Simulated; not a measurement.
Consider the following.

```yaml
crystal:
  lattice:
    - [0.00000, 1.78014, 1.78014]
    - [1.78014, 0.00000, 1.78014]
    - [1.78014, 1.78014, 0.00000]
  atoms:
    - { symbol: C, position: [0.00000, 0.00000, 0.00000] }
    - { symbol: C, position: [0.25000, 0.25000, 0.25000] }
```

No spin polarisation.

Hole doping at 2.0×10^22 cm⁻³ (0.226 per cell), with a uniform compensating background at fixed cell and a 300 K Fermi–Dirac width.

Computed with r2SCAN, PAW, 500 eV (no SOC). Settings: 36×36×36 k-points, 0.0259 eV Fermi–Dirac smearing.

Task: Predict the Fermi level relative to the doped band's edge (positive inside the band; to 0.05 eV).

Result: +1.75 eV.

Task: Predict the gap between the host's bands.

Result: 4.54 eV.

Task: Predict the gap character.

Result: Indirect, Γ → Γ–X (71 % along).

Charged cell with a jellium background: band edges are those of the host's band count, and energies are not comparable with the neutral cell. Relaxations can't break the symmetry they start with, and stability was not tested.
